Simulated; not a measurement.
Consider IrO$_{2}$ in the rutile structure (space group P4_2/mnm, No. 136).

```xyz
6
Lattice="4.4877 0.0000 0.0000 0.0000 4.4877 0.0000 0.0000 0.0000 3.1615" Properties=species:S:1:pos:R:3 pbc="T T T"
Ir     0.0000     0.0000     0.0000
Ir     2.2438     2.2438     1.5807
O      1.3848     1.3848     0.0000
O      3.6287     0.8590     1.5807
O      0.8590     3.6287     1.5807
O      3.1029     3.1029     0.0000
```

Cartesian axes are those of the cell as printed.

Method: Kohn–Sham DFT with the r2SCAN functional, run with PAW and 500 eV plane waves, no SOC.

For the base:

- Pressure: 0.0 GPa
- Shortest interatomic distance: 1.958 Å
- Band gap: zero

Perturbation: the symmetric strain tensor [-0.0010 -0.0092 0.0077; -0.0092 0.0026 0.0096; 0.0077 0.0096 -0.0050], atoms relaxed at fixed cell.

### Question
What does the calculation give for the pressure, energy relative to the base, largest internal atomic displacement, shortest interatomic distance and band gap after the change?

### Answer
The pressure (mean of the normal stresses, compression positive) goes from zero to 1.5 GPa; the energy rises by 5.5 meV/atom; the largest internal atomic displacement comes out as 0.020 Å; the shortest interatomic distance falls by 0.0169 Å (1.958 Å → 1.942 Å); the band gap stays zero.

Without a gap, meshes like the base's 11×11×15 leave anisotropic stresses uncertain by several tenths of a GPa, and small strain energies with them. No phonon test of stability was made. No Hubbard U is applied, and correlation can decide whether such a compound is a metal. All final runs are without spin polarisation.
